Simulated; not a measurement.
Abridged output:

```
Relaxation: its limit of steps is 50 (relax.max_steps)
Pseudopotential: Au, paw, valence charge 19
Crystal: 1 atoms, lattice volume = 17.520 Å³
Basis set: ecut = 420 eV, 333 PW (Γ), exchange–correlation on 40×40×40 points (8 copies of the dense FFT grid, shifted against one another)
Bands: 14, of which v1, the nominal top of the filled ones, is band 10 counted from 1 (9 counted from 0)
Symmetry: 12 space group operations
k-points: 1834 of 19683
Functional: x = pbe(κ = 0.804, μ = 0.2195149727645171), c = pbe(β = 0.06672455060314922)
SCF iter   1: F=—  HF=-13149.325156 eV  |F-HF|=—  |Δ(HF+E_count)|=         —  Δρ=1.48e-3  dr2=5.90e-5  ethr=1.77e-3  ⟨swp⟩=4.7  Hψ=129994  notcnv=0
SCF iter   2: F=—  HF=-13149.325553 eV  |F-HF|=—  |Δ(HF+E_count)|=   3.96e-4  Δρ=8.39e-4  dr2=2.21e-5  ethr=3.10e-7  ⟨swp⟩=2.3  Hψ=58071  notcnv=0
SCF 1 converged in 6 iterations: F = -13149.325644 eV  dr2 = 8.15e-11
relax step   1: F+E_penalty+E_count = -13149.32564373 eV  Δ(F+E_penalty+E_count) = +0.000e0 eV  max|allowed force component| = 0.000e0 eV/Å  Δτ_max = 0.0000 Å  P = +3.921 GPa  Ω = 17.520 Å³  fix = [a, b, gamma]  reactions: a +4.420, b +4.420 GPa  (6 SCF iters, dr2 threshold 1.00e-7 eV, accepted)
[... steps on the carried basis left out ...]
relax step   4: F+E_penalty+E_count = -13149.32810109 eV  Δ(F+E_penalty+E_count) = -5.180e-6 eV  max|allowed force component| = 0.000e0 eV/Å  Δτ_max = 0.0000 Å  P = +1.580 GPa  Ω = 17.807 Å³  energy of the carried Pulay correction = -9.737e-5 eV  fix = [a, b, gamma]  reactions: a +2.371, b +2.371 GPa  (3 SCF iters, dr2 threshold 1.74e-8 eV, accepted)
Crystal: 1 atoms, lattice volume = 17.807 Å³
SCF iter   1: F=—  HF=-13149.328173 eV  |F-HF|=—  |Δ(HF+E_count)|=         —  Δρ=1.88e-4  dr2=1.94e-7  ethr=1.05e-9  ⟨swp⟩=4.2  Hψ=217289  notcnv=0
SCF iter   2: F=—  HF=-13149.328189 eV  |F-HF|=—  |Δ(HF+E_count)|=   1.63e-5  Δρ=9.36e-5  dr2=4.57e-8  ethr=1.02e-9  ⟨swp⟩=1.3  Hψ=28712  notcnv=0
SCF 5 converged in 6 iterations: F = -13149.328195 eV  dr2 = 5.61e-15
SCF converged after 6 iterations
Free energy (F): -13149.328195 eV
Internal energy: -13149.319056 eV  (E = F + TS)
E sigma→0 (E₀):  -13149.323625 eV
Entropy (-TS):   -0.009139 eV (-9.139 meV/atom)
Fermi energy:    19.474209 eV
--- Forces (eV/Å), atoms counted from 1 ---
  atom   1  Au     0.00000000     0.00000000     0.00000000
--- Stress (GPa, compression-positive) ---
        2.368972       0.000000       0.000000
        0.000000       2.368972       0.000000
        0.000000       0.000000      -0.009431
  P = ⅓ Tr σ = 1.5762 GPa (15.762 kbar)
--- Relaxed structure (4 steps of the walk, 4 accepted, 1 SCFs on fresh bases) ---
  cell:  # Å, volume = 17.8073 Å³
    - [2.8909684598925094, 2.8867503529038214e-11, 3.981061959871894e-11]
    - [1.4454842299212547, 2.5036521278209207, 3.714371946436429e-11]
    - [1.4454842299207085, -0.8345507092713351, 2.460261278968335]
  atoms:
    - { symbol: Au, position: [0.0, 0.0, 0.0] }
```

What was computed, and what are the main results?

Au, 1 atom in the cell, with PBE, scalar-relativistic without spin-orbit coupling. The last SCF converged to F = -13149.328195 eV, or -13149.3282 eV per atom, at a pressure of 1.58 GPa. The total energy compares only with runs of the same code, potentials and settings.

The cells carry an imposed strain or load. Stability against distortions was not tested. The cell was made from Au in the fcc (Cu type) structure (space group Fm-3m, No. 225) by this change: biaxial strain −1.67 %, plane normal [111], relaxed out of plane.

Keys are those of the program.
